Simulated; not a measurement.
Structure of amorphous Si24O48Al (periodic cell):

```xyz
73
Lattice="10.3000 0.2320 -0.1739 0.2320 10.4109 -0.0897 -0.1739 -0.0897 10.2325" Properties=species:S:1:pos:R:3 pbc="T T T"
Si     7.6696     3.2235     0.5116
Si     0.6491     6.7347     3.7926
Si     6.1213     9.5657     0.2637
Si     8.6641     7.7374     5.3998
Si     3.3245     4.3575     7.2336
Si     7.4319    10.4711     5.1644
Si     5.8473     1.9697     1.3673
Si     7.0221     5.7312     3.8485
Si     0.7558     9.9410    10.1081
Si     3.3148     1.4999     6.5268
Si     0.4963     0.5317     7.3173
Si     8.6910     3.0727     7.8754
Si     4.8812     9.3254     5.8799
Si     8.8313     5.9652     1.4932
Si     2.8159     7.9817     3.8763
Si     3.4158     2.1524     3.3811
Si     2.4789     5.6461     9.5853
Si     3.4102     8.2147     0.9030
Si     4.5259     4.4702     4.5863
Si     8.5106     8.6281     0.2477
Si     0.5387     1.8444     2.1446
Si     7.1758     8.8953     7.4865
Si     7.1610     3.1153     5.1835
Si     0.7723     4.6851     8.4043
O      7.5642     1.5592     4.7638
O      3.3034     1.4898     4.8916
O     10.0383     6.9554     4.9888
O      2.2524     1.5915     2.4658
O      7.1440     8.9780     9.1801
O      3.1385     6.6316     0.5974
O      7.4775    10.3709     6.8220
O      2.2031     9.1290     0.3907
O      1.6140     4.2281     9.7991
O      5.5577     3.2720     5.0487
O      0.7867     9.9105     8.4813
O      5.9812     3.4249     0.5535
O      0.5110    10.1237     5.8716
O      5.9661     9.8675     4.7366
O      5.7230     8.3703     6.9508
O      4.8488     8.5913     0.1902
O      7.3419     9.1516     1.3016
O      3.7212     5.2448     8.5683
O      3.4171     3.7854     3.6220
O      7.5559     6.3061     2.4371
O      8.7529     7.0308     0.2419
O      9.5377     4.4685     8.0962
O      9.6157     1.8610     7.3802
O      0.6243     1.0927     0.5616
O      1.8700     1.3735     7.2167
O      7.7679     4.3007     4.2086
O      1.1162     8.4332     3.6995
O      4.1639     0.1493     6.9087
O     10.1676     0.8070     2.8895
O      7.5155     1.9397     1.5787
O      3.9491     2.8401     7.2250
O      3.9142     5.1466     5.9318
O      1.6755     4.2357     7.0989
O      2.2613     6.4086     3.9663
O      5.4730     0.7035     0.3452
O      3.6395     8.5238     5.1636
O      7.5952     3.3919     6.7170
O      7.9304     2.6729     9.2493
O      7.3681     6.8819     4.9553
O      1.2043     6.2888     8.6741
O      9.8545     9.4308     0.1240
O      5.4013     5.5987     3.7864
O      8.6212     4.4774     0.9154
O      4.8911     1.8271     2.6569
O     10.2336     6.2680     2.3352
O      8.6213     9.3164     4.6046
O      3.6168     8.3629     2.5249
O      8.4460     7.9641     7.0182
Al    10.3857    10.1262     4.0612
```

Method: PBE, scalar-relativistic without spin-orbit coupling (plane waves to 420 eV, PAW). The usual formal charges leave 3 electrons over, so the level spacing at the Fermi energy parts defect or band states and needn't be the band gap.

The cell was made by melting and quenching with the CHGNet potential and then relaxed with DFT. O atoms were pushed apart under 1.9 Å during the dynamics, to hinder bonds among them. The hot cell started wider than the set density and was brought back towards it in steps. It is the lowest in DFT energy of 2 quenches. It is a model cell: composition and starting density were chosen by hand, and all elements were melted together. No dispersion term was used. Its density was set to 2.225 g/cm³ and ended at that value. Cooling (nominally 320 K/ps over its main leg) ran many orders faster than in experiment, which tends to leave more defects and strain. A cell of this size samples the disorder only roughly. The volume was held where the preparation left it and the shape relaxed, at a PBE pressure of 0.9 GPa. Stress components on the final sampling reach 0.9 GPa. On a 2×2×2 Γ-centred mesh force components of up to 0.41 eV/Å stay, since the relaxation ran on the zone centre alone. The electron count is odd: a spin-polarized run on the zone centre holds a moment of 0.87 μB per cell, while the one on the mesh ended without a moment.

Cut-offs for bonds: Si-Si 2.60 Å, Si-O 2.00 Å, Si-Al 2.55 Å, O-O 1.58 Å, O-Al 2.24 Å, Al-Al 2.66 Å. Two cations that share two anions don't count as bonded, nor two that share one unless they lie closer than Si-Si 2.38 Å, Si-Al 2.48 Å, Al-Al 2.59 Å.

Question: Give the coordination numbers, mean bond lengths and angles.

Answer: 
```yaml
Mean coordination of Si by anions: 3.96 (1 with 3, 23 with 4)
Mean coordination of O: 2.06 (45 with 2, 3 with 3)
Mean coordination of Al by anions: 4.00 (1 with 4)
Mean Si-O bond: 1.651 Å (spread 0.048 Å, 95 counted)
Mean O-Al bond: 1.814 Å (spread 0.138 Å, 4 counted)
Bond angle at Si: mean 109.1°, spread 7.0°
Bond angle at O: mean 129.7°, spread 21.3°
Bond angle at Al: mean 109.0°, spread 12.2°
```

Question: Which atoms depart from the most common coordination of their element?

Answer: Si21 has 3 (O53 1.70 Å, O48 1.75 Å, O28 1.76 Å); O29 has 3 (Si22 1.70 Å, Si20 1.82 Å, Si3 1.85 Å); O51 has 3 (Si2 1.76 Å, Si15 1.77 Å, Al73 1.87 Å); O70 has 3 (Si6 1.75 Å, Si4 1.77 Å, Al73 2.02 Å).

Question: List the pairs of like atoms that count as bonded by the rules above.

Answer: There are none by these rules.

Question: What Bader charges do the atoms carry, from a run on the zone centre alone?

Answer: Means (range): Si +3.19 e (+1.87 to +3.30), O -1.65 e (-1.71 to -1.61), Al +2.52 e (+2.52 to +2.52).
```csv
atom,charge (e)
Si1,+3.24
Si2,+3.20
Si3,+3.21
Si4,+3.22
Si5,+3.26
Si6,+3.22
Si7,+3.23
Si8,+3.27
Si9,+3.28
Si10,+3.28
Si11,+3.30
Si12,+3.30
Si13,+3.26
Si14,+3.28
Si15,+3.22
Si16,+3.27
Si17,+3.23
Si18,+3.29
Si19,+3.27
Si20,+3.22
Si21,+1.87
Si22,+3.23
Si23,+3.28
Si24,+3.23
O25,-1.64
O26,-1.66
O27,-1.66
O28,-1.65
O29,-1.69
O30,-1.64
O31,-1.64
O32,-1.66
O33,-1.62
O34,-1.66
O35,-1.65
O36,-1.62
O37,-1.67
O38,-1.64
O39,-1.63
O40,-1.65
O41,-1.63
O42,-1.63
O43,-1.64
O44,-1.66
O45,-1.65
O46,-1.65
O47,-1.66
O48,-1.64
O49,-1.66
O50,-1.65
O51,-1.71
O52,-1.65
O53,-1.66
O54,-1.63
O55,-1.64
O56,-1.64
O57,-1.64
O58,-1.61
O59,-1.64
O60,-1.65
O61,-1.65
O62,-1.65
O63,-1.65
O64,-1.62
O65,-1.66
O66,-1.64
O67,-1.66
O68,-1.65
O69,-1.67
O70,-1.70
O71,-1.65
O72,-1.64
Al73,+2.52
```
